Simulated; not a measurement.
The parent structure is CsSrF3 in the cubic perovskite structure (space group Pm-3m, No. 221; a = 4.765 Å; a cell from a computed database, its experimental status unchecked).

Calculations: plane-wave PAW DFT at the r2SCAN level (unnamed code 500 eV), no SOC, earlier PAW set.

One change was made to it. Results:

```tsv
quantity	base	after
band gap	7.17 eV	7.20 eV
volume per atom	21.64 Å³	21.49 Å³
```

Which of these changes matches the shifts?
A) pressure 0.7 GPa
B) pressure −1 GPa
C) pressure 0.3 GPa
D) pressure 3 GPa

C, pressure 0.3 GPa. For comparison, the volume per atom in the other runs: pressure 0.7 GPa gives 21.31 Å³; pressure −1 GPa gives 22.16 Å³; pressure 3 GPa gives 20.41 Å³.

Load acts through the strain it causes; cell and atoms are relaxed under it. Whether these cells are dynamically stable was not tested. Many cubic perovskites are stable only at high temperature; tilts and polar distortions were not tested.
